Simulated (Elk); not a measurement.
# How far to go with the basis cutoff: Ag (Fm-3m, 1 atom in the cell)

```yaml
crystal:
  lattice:
    - [0.00000, 2.05523, 2.05523]
    - [2.05523, 0.00000, 2.05523]
    - [2.05523, 2.05523, 0.00000]
  atoms:
    - { symbol: Ag, position: [0.00000, 0.00000, 0.00000] }
```

Level of theory: PBE, all-electron FP-LAPW, Elk's shipped species files, APW+lo basis with extra local orbitals (Elk 10.2.4).

Base settings: xctype = 20; rgkmax = 8; swidth = 0.00367493 Ha; ngridk = 10 10 10; gmaxvr = 16 1/bohr; nxlo = 2; lorbcnd = true; rmtscf = 0.99; lmaxi = 3; maxscl = 100.

The second cell is the first with its lattice scaled by 0.98.

The mesh stays at the base's, so the ladder's end is converged at best in this setting alone.

Only quantities that move along the ladder and can be compared are tabulated.

The starting cell has typed, rounded lattice constants, without a prior relaxation at this level. Its lattice was rescaled by up to half a per cent. Values depend on the basis (sphere radii, cutoffs, local orbitals), which need not be converged.

Steps (rgkmax): 4.73; 5.06; 5.37; 5.66; 5.93; 6.2; 6.69; 7.16; 7.59; 8; 8.39; 8.76; 9.3; 9.8; 10.58; 11.31; 12.39.

Q: What is the coarsest rgkmax that holds the free energy within 2 meV/atom?

A: Not settled: the last two steps still differ by 1.4 meV/atom, over half the tolerance, so the ladder does not show it.

Q: What is the coarsest rgkmax that holds the energy of the compressed cell less the first within 1 meV/atom?

A: Not settled: the last two steps still differ by 0.82 meV/atom, over half the tolerance, so the ladder does not show it.

```tsv
rgkmax	free energy less the last step's (meV/atom)	energy of the compressed cell less the first (meV/atom)
4.73	5134.14	0.09
5.06	3536.60	-6.55
5.37	2472.29	29.46
5.66	1808.46	-35.83
5.93	1277.11	-8.49
6.2	913.46	3.14
6.69	472.60	31.32
7.16	240.62	42.48
7.59	125.93	40.72
8	64.13	44.77
8.39	32.95	45.11
8.76	18.25	44.30
9.3	8.33	45.12
9.8	4.87	45.29
10.58	2.56	45.54
11.31	1.36	45.23
12.39	0.00	44.42
```
